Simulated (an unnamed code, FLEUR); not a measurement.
A FLEUR input for a self-consistent single point of CdHClO (P6_3mc, 8 atoms in the cell) (DFT, PBEsol, all-electron FLAPW (FLEUR), scalar-relativistic valence):

Input of the input generator:

```
CdHClO
&input film=f /
6.8656684356 0.0000003524 0.0000000000
-3.4328345230 5.9458431030 0.0000000000
0.0000000000 0.0000000000 19.1534816526
1.0
1.0 1.0 1.0

8
48 0.6666666667 0.3333333333 0.4921900000
48 0.3333333333 0.6666666667 0.9921900000
1 0.0000000000 0.0000000000 0.3184200000
1 0.0000000000 0.0000000000 0.8184200000
17 0.6666666667 0.3333333333 0.1557400000
17 0.3333333333 0.6666666667 0.6557400000
8 0.0000000000 0.0000000000 0.4132400000
8 0.0000000000 0.0000000000 0.9132400000

&comp jspins=1 /
&exco xctyp='PBEs' /
&kpt div1=7 div2=7 div3=3 /
&end /
```

```xml
<?xml version="1.0" encoding="UTF-8" standalone="no"?>
<fleurInput fleurInputVersion="0.39">
   <comment>
      CdHClO                                                                                              
   </comment>
   <calculationSetup>
      <cutoffs Kmax="4.7" Gmax="18.8" GmaxXC="18.8" numbands="0"/>
      <scfLoop itmax="100" minDistance="0.00001" maxIterBroyd="25" imix="Anderson" alpha="0.05" precondParam="0.0" spinf="2.0"/>
      <coreElectrons ctail="T" frcor="F" kcrel="0" coretail_lmax="0"/>
      <xcFunctional name="PBEs" relativisticCorrections="F"/>
      <magnetism jspins="1"/>
      <soc l_soc="F" theta="0.0" phi="0.0" spav="F"/>
      <expertModes spex="0" secvar="F"/>
      <geometryOptimization l_f="T" forcealpha="1.0" forcemix="BFGS" epsdisp="0.00001" epsforce="0.00001"/>
      <ldaU l_linMix="F" mixParam="0.05" spinf="1.0"/>
   </calculationSetup>
   <cell>
      <bzIntegration valenceElectrons="64.0" mode="hist" fermiSmearingEnergy="0.0001">
         <kPointListSelection listName="default-1"/>
         <!-- k-points included here -->
         <xi:include xmlns:xi="http://www.w3.org/2001/XInclude" href="kpts.xml"> </xi:include>
      </bzIntegration>
      <!-- symmetry operations included here -->
      <xi:include xmlns:xi="http://www.w3.org/2001/XInclude" href="sym.xml"> </xi:include>
      <bulkLattice scale="1.0">
         <bravaisMatrix>
            <row-1>    6.8656684356000000     0.0000003524000000     0.0000000000000000</row-1>
            <row-2>   -3.4328345229999999     5.9458431029999996     0.0000000000000000</row-2>
            <row-3>    0.0000000000000000     0.0000000000000000    19.1534816526000000</row-3>
         </bravaisMatrix>
      </bulkLattice>
   </cell>
   <atomSpecies>
      <species name="Cadmium (Cd)" element="Cd" atomicNumber="48">
         <mtSphere radius="2.40" gridPoints="829" logIncrement="0.016"/>
         <atomicCutoffs lmax="10" lnonsphr="8"/>
         <electronConfig flipSpins="F">
            <coreConfig>(1s1/2) (2s1/2) (2p1/2) (2p3/2) (3s1/2) (3p1/2) (3p3/2) (4s1/2) (3d3/2) (3d5/2)</coreConfig>
            <valenceConfig>(4p1/2) (4p3/2) (5s1/2) (4d3/2) (4d5/2)</valenceConfig>
         </electronConfig>
         <energyParameters s="5" p="5" d="4" f="4"/>
         <lo type="SCLO" l="1" n="4" eDeriv="0"/>
         <lo type="HELO" l="2" n="5" eDeriv="0"/>
      </species>
      <species name="Hydrogen (H)" element="H" atomicNumber="1">
         <mtSphere radius="0.75" gridPoints="263" logIncrement="0.03"/>
         <atomicCutoffs lmax="6" lnonsphr="4"/>
         <electronConfig flipSpins="F">
            <coreConfig></coreConfig>
            <valenceConfig>(1s1/2)</valenceConfig>
            <stateOccupation state="(1s1/2)" spinUp="0.5" spinDown="0.5"/>
         </electronConfig>
         <energyParameters s="1" p="2" d="3" f="4"/>
      </species>
      <species name="Chlorine (Cl)" element="Cl" atomicNumber="17">
         <mtSphere radius="2.40" gridPoints="829" logIncrement="0.014"/>
         <atomicCutoffs lmax="10" lnonsphr="8"/>
         <electronConfig flipSpins="F">
            <coreConfig>(1s1/2) (2s1/2) (2p1/2) (2p3/2)</coreConfig>
            <valenceConfig>(3s1/2) (3p1/2) (3p3/2)</valenceConfig>
            <stateOccupation state="(3p1/2)" spinUp="0.8333333333333" spinDown="0.8333333333333"/>
            <stateOccupation state="(3p3/2)" spinUp="1.6666666666667" spinDown="1.6666666666667"/>
         </electronConfig>
         <energyParameters s="3" p="3" d="3" f="4"/>
      </species>
      <species name="Oxygen (O)" element="O" atomicNumber="8">
         <mtSphere radius="0.97" gridPoints="339" logIncrement="0.03"/>
         <atomicCutoffs lmax="6" lnonsphr="4"/>
         <electronConfig flipSpins="F">
            <coreConfig>(1s1/2)</coreConfig>
            <valenceConfig>(2s1/2) (2p1/2) (2p3/2)</valenceConfig>
            <stateOccupation state="(2p1/2)" spinUp="0.6666666666667" spinDown="0.6666666666667"/>
            <stateOccupation state="(2p3/2)" spinUp="1.3333333333333" spinDown="1.3333333333333"/>
         </electronConfig>
         <energyParameters s="2" p="2" d="3" f="4"/>
      </species>
   </atomSpecies>
   <atomGroups>
      <atomGroup species="Cadmium (Cd)">
         <relPos label="                   1">-1.000/3.000 1.000/3.000 .4921900000</relPos>
         <relPos label="                   2">1.000/3.000 -1.000/3.000 -.0078100000</relPos>
         <force calculate="T" relaxXYZ="TTT"/>
      </atomGroup>
      <atomGroup species="Hydrogen (H)">
         <relPos label="                   3">.0000000000 .0000000000 .3184200000</relPos>
         <relPos label="                   4">.0000000000 .0000000000 -.1815800000</relPos>
         <force calculate="T" relaxXYZ="TTT"/>
      </atomGroup>
      <atomGroup species="Chlorine (Cl)">
         <relPos label="                   5">-1.000/3.000 1.000/3.000 .1557400000</relPos>
         <relPos label="                   6">1.000/3.000 -1.000/3.000 -.3442600000</relPos>
         <force calculate="T" relaxXYZ="TTT"/>
      </atomGroup>
      <atomGroup species="Oxygen (O)">
         <relPos label="                   7">.0000000000 .0000000000 .4132400000</relPos>
         <relPos label="                   8">.0000000000 .0000000000 -.0867600000</relPos>
         <force calculate="T" relaxXYZ="TTT"/>
      </atomGroup>
   </atomGroups>
   <output dos="F" band="F" slice="F">
      <checks vchk="F" cdinf="F"/>
      <bandDOS minEnergy="-.5*Htr" maxEnergy="0.5*Htr" sigma="0.015" storeEVData="T"/>
      <vacuumDOS vacdos="F" integ="F" star="F" nstars="0" locx1="0.0" locy1="0.0" locx2="0.0" locy2="0.0" nstm="0" tworkf="0.0"/>
      <unfoldingBand unfoldBand="F" supercellX="1" supercellY="1" supercellZ="1"/>
      <plotting iplot="0" polar="F">
         <plot TwoD="T" vec1="  1.0  0.0  0.0" vec2="  0.0  1.0  0.0" vec3="  0.0  0.0  1.0" zero="  0.0  0.0  0.0" file="plot"/>
      </plotting>
      <chargeDensitySlicing numkpt="0" minEigenval="0.0" maxEigenval="0.0" nnne="0" pallst="F"/>
      <specialOutput eonly="F"/>
      <magneticCircularDichroism mcd="F" energyLo="-10.0" energyUp="0.0"/>
   </output>
  <!-- We include the file relax.xml here to enable relaxations (see documentation) -->
  <xi:include xmlns:xi="http://www.w3.org/2001/XInclude" href="relax.xml"> <xi:fallback/> </xi:include>
</fleurInput>
```

Translate this input to the unnamed code.

This is the input that was run; spellings and numerical settings could be chosen otherwise.

Unnamed-code input:
```yaml
crystal:
  lattice:
    - [3.633155, 0.000000, 0.000000]
    - [-1.816578, 3.146405, 0.000000]
    - [0.000000, 0.000000, 10.135586]
  atoms:
    - { symbol: Cd, position: [0.666667, 0.333333, 0.492190] }
    - { symbol: Cd, position: [0.333333, 0.666667, 0.992190] }
    - { symbol: H, position: [0.000000, 0.000000, 0.318420] }
    - { symbol: H, position: [0.000000, 0.000000, 0.818420] }
    - { symbol: Cl, position: [0.666667, 0.333333, 0.155740] }
    - { symbol: Cl, position: [0.333333, 0.666667, 0.655740] }
    - { symbol: O, position: [0.000000, 0.000000, 0.413240] }
    - { symbol: O, position: [0.000000, 0.000000, 0.913240] }
kpoints:
  mp_grid: { grid: [7, 7, 3] }
hamiltonian:
  xc: pbesol
  pseudopotentials: { paw: { folder: ./paw }, kind: paw }
scf:
  occupations: { method: fixed }
output:
  forces: true
  eigenvalues: true
  stress: true
```

Basis settings and potentials, where a program has them, do not carry over. This input uses DFT, PBEsol, plane waves, PAW files made with PBE.

The starting cell comes from a database of computed structures (which also holds hypothetical and non-ambient phases and stackings), without a prior relaxation at this level. Its lattice was rescaled by a random factor within 2.5 % of one. For this run, on top of that: lattice scaled by 0.98.
